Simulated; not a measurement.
A thermal frame of KZnF3 (cubic perovskite), cell K8Zn8F24, begun in the crystal structure [in the run: it stayed crystalline; mean temperature 997 K (target 1050 K); density 3.32 g/cm³, volume +22 % from the start crystal's; mean pressure -0.8 GPa against a target of 0], from MD with PBE at 1050 K. Method: PBE (plane waves, PAW).

```
Item                                               Value
-----------------  -------------------------------------
plane-wave cutoff                                 420 eV
k-points                                          Γ only
Fermi-Dirac width                               0.090 eV
spin               not polarised; no spin-orbit coupling
```

A check of the k-sampling: on the last frame of the same run a denser mesh moved the PBE forces by 0.008 eV/Å rms, the static pressure by 0.02 GPa and the free energy by -1 meV/atom.

```xyz
40
Lattice="8.6488 0.0000 0.0000 0.0000 8.6488 0.0000 0.0000 0.0000 8.6488" Properties=species:S:1:pos:R:3 pbc="T T T"
F      1.8627    -0.0025     1.7995
F     -0.0487     2.1886     2.3657
F      2.0155     2.6123    -0.0823
K      0.1254    -0.2988     0.0270
Zn     2.0360     1.8899     2.1720
F      2.0248    -0.5895     6.5315
F      0.1574     1.6905     6.0828
F      2.4993     1.3376     4.2367
K      0.3220    -0.4848     4.5171
Zn     2.0733     2.0262     6.5065
F      2.4462     3.8175     2.4413
F      0.1799     6.2703     2.0954
F      2.1547     6.3827     0.0820
K     -0.3282     3.9523    -0.0661
Zn     2.2635     5.8719     1.8886
F      2.2135     3.8868     6.0061
F     -0.1271     6.2243     6.3715
F      2.3882     6.2462     4.3926
K      0.0333     4.2958     4.2609
Zn     2.1413     6.0298     6.4070
F      6.8610    -0.4350     1.9591
F      4.8618     1.8750     1.7139
F      6.7533     1.8447    -0.2770
K      4.1550     0.0681     0.0444
Zn     6.9048     1.5761     1.6778
F      6.2541    -0.7639     6.4874
F      4.4076     1.6139     6.6343
F      6.8630     1.9644     4.3085
K      4.0836    -0.4385     4.0690
Zn     6.2778     1.3119     6.2047
F      6.6144     4.1237     1.5944
F      4.1738     6.3141     2.4118
F      6.7752     6.2043     0.0340
K      4.5345     4.0274    -0.1063
Zn     6.5465     6.2065     2.1687
F      6.6085     4.1124     6.7508
F      4.2696     6.1538     6.5421
F      6.8089     6.1684     3.9513
K      5.1050     4.1466     4.2793
Zn     6.3812     6.1573     6.5941
```

Give the forces on all atoms (eV/Å), the static pressure (no kinetic part), the Kohn-Sham gap at the supercell's Γ point.


```csv
atom,Fx Fy Fz
F1,0.619 0.701 0.101
F2,0.519 -0.186 -0.532
F3,0.230 -0.885 -0.336
K4,-0.012 -0.660 -0.470
Zn5,-0.031 0.291 0.537
F6,0.201 0.340 0.334
F7,0.320 -0.077 0.669
F8,-0.508 0.845 -0.141
K9,-0.051 0.072 -0.364
Zn10,-0.323 -0.515 -0.448
F11,-0.153 0.208 -0.260
F12,0.964 -0.605 0.127
F13,0.240 -0.543 -0.853
K14,0.585 0.370 -0.336
Zn15,-0.505 0.066 1.376
F16,0.065 0.741 0.275
F17,0.519 -0.361 -0.041
F18,-0.604 -0.230 0.014
K19,0.170 -0.298 0.029
Zn20,0.228 0.693 -0.316
F21,-0.284 0.744 -0.014
F22,0.296 -0.347 0.286
F23,0.174 -0.799 -0.667
K24,-0.119 -0.576 -0.026
Zn25,-1.504 0.558 0.868
F26,-0.094 4.320 -0.579
F27,-0.209 0.171 -0.227
F28,-1.176 -0.594 1.242
K29,0.289 -0.203 0.264
Zn30,1.112 0.865 -0.259
F31,-0.578 0.389 1.186
F32,0.216 -0.327 -0.777
F33,-0.561 0.351 0.174
K34,0.127 -0.171 0.126
Zn35,0.559 -0.370 -2.865
F36,-0.702 0.814 -0.899
F37,0.012 -0.548 0.076
F38,-0.348 -0.190 1.888
K39,-0.573 -0.345 -0.184
Zn40,0.886 -3.711 1.020
```
static pressure (no kinetic part): -2.65 GPa
Kohn-Sham gap at the supercell's Γ point: 3.09 eV
